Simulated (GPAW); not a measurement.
Worked example: self-consistent single point of Os (P-3m1, 2 atoms in the cell) in GPAW.

Method: PBE, GPAW PAW datasets PBE (gpaw-data 1.0.1) (plane waves; GPAW).

```
CELL_PARAMETERS angstrom
      1.35817    -2.35243     0.00000
      1.35817     2.35243     0.00000
      0.00000     0.00000     4.29840
ATOMIC_POSITIONS crystal
  Os 0.33333 0.66667 0.26163
  Os 0.66667 0.33333 0.75000
```

Reference input (self-consistent single point, DFT PBE, plane waves, GPAW PAW datasets PBE (gpaw-data 1.0.1)): mode = pw; ecut = 600 eV; xc = PBE; kpts = 6 6 4; mesh shift (steps) = 0 0 0; occupations.name = fermi-dirac; occupations.width = 0.1 eV; nbands = -6; convergence.density = 1e-05 e/electron; convergence.energy = 1e-05 eV/electron; symmetry.symmorphic = false; symmetry.tolerance = 0.0005. This run's input differs from it in these lines:

```diff
@@ -16,3 +16,3 @@
             occupations={'name': 'fermi-dirac', 'width': 0.1},
-            nbands=-6,
+            nbands=14,
             convergence={'density': 1e-05, 'energy': 1e-05},
```

Output, abridged:

```
     iter     time        total  log10-change:
                         energy   eigst   dens
iter:   1 --:--:--   -21.439861
iter:   2 --:--:--   -21.477446   -0.43  -1.44
iter:   3 --:--:--   -22.836894   -0.78  -1.43
iter:   4 --:--:--   -21.333323   -0.32  -1.15
iter:   5 --:--:--   -21.368548   -1.22  -1.93
   [... 18 lines left out ...]
iter:  24 --:--:--   -21.228944   -3.00  -2.78
iter:  25 --:--:--   -21.224715   -2.71  -2.66
iter:  26 --:--:--   -21.225166   -2.60  -2.87
iter:  27 --:--:--   -21.225174   -3.39  -2.98
iter:  28 --:--:--   -21.225000c  -3.26  -3.04
iter:  29 --:--:--   -21.225081c  -3.45  -3.18
   [... lines left out ...]
iter: 120 --:--:--   -21.225318c  -6.69  -5.68c

Did not converge!

Here are some tips:

1) Make sure the geometry and spin-state is physically sound.
2) Use less aggressive density mixing.
3) Solve the eigenvalue problem more accurately at each scf-step.
4) Use a smoother distribution function for the occupation numbers.
5) Try adding more empty states.
6) Use enough k-points.
7) Don't let your structure optimization algorithm take too large steps.
8) Solve the Poisson equation more accurately.
9) Better initial guess for the wave functions.

See details here:

    https://gpaw.readthedocs.io/documentation/convergence.html
Traceback (most recent call last):
   [... frames left out ...]
gpaw.KohnShamConvergenceError: Did not converge!  See text output for help.
```

The run ended unconverged after 120 iterations. 

The starting cell has typed, rounded lattice constants, without a prior relaxation at this level. Its lattice was rescaled by up to half a per cent. One atom was moved a little off its site on purpose.

Cost on one core of a shared machine: roughly 40 s.
